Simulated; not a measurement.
Take BaAg2GeS4 (space group I-42m, No. 121) as the base.

```
CELL_PARAMETERS angstrom
     -3.42299     3.42299     4.13971
      3.42299    -3.42299     4.13971
      3.42299     3.42299    -4.13971
ATOMIC_POSITIONS crystal
  Ge 0.50000 0.50000 0.00000
  Ag 0.75000 0.25000 0.50000
  Ag 0.25000 0.75000 0.50000
  S  0.53362 0.53362 0.37930
  S  0.46638 0.84569 0.00000
  S  0.15431 0.15431 0.62070
  S  0.84569 0.46638 0.00000
  Ba 0.00000 0.00000 0.00000
```

Computed with plane-wave PAW DFT at the PBE level (unnamed code 420 eV), spin-orbit coupling left out.

For the base:

The electron mass is 0.27 mₑ along c, 0.18 mₑ across (at Γ) and the band gap comes out as 0.55 eV. The smallest direct gap is 1.22 eV and the hole mass comes out as 0.84 mₑ along k, 0.49 mₑ across (at M).

Modification: a hydrostatic pressure of 1.5 GPa.

Problem. What does the calculation give for the electron mass, band gap, smallest direct gap and hole mass after the change?

Solution. The electron mass changes from 0.27 mₑ along c, 0.18 mₑ across (at Γ) to 0.28 mₑ along c, 0.18 mₑ across (at Γ); the band gap shrinks by 0.03 eV to 0.52 eV; the smallest direct gap shrinks by 0.12 eV to 1.10 eV; the hole mass goes from 0.84 mₑ along k, 0.49 mₑ across (at M) to 0.85 mₑ along k, 0.44 mₑ across (at M).

Load acts through the strain it causes; cell and atoms are relaxed under it. Effective masses come from finite differences of ±0.01 Å⁻¹. Along k means along the line from Γ to the band edge. No phonon test of stability was made.
